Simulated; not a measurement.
Base system: KMgF$_{3}$ in the cubic perovskite structure (space group Pm-3m, No. 221; a = 3.991 Å).

Calculations: PBEsol (PAW; 420 eV plane waves; no SOC).

Before the change:

```
Property    Result
--------  --------
Pressure  0.01 GPa
```

The change: every lattice vector is shortened by 1.62 %, atoms relaxed at fixed cell.

What happens to the mean gap deformation potential ΔEg/Δln V?

The mean gap deformation potential ΔEg/Δln V is -7.6 eV.

What does the calculation give for the pressure after the change?

The pressure goes up by 3.96 GPa, from 0.01 GPa to 3.97 GPa.

The cells carry an imposed strain or load. Whether these cells are dynamically stable was not tested.
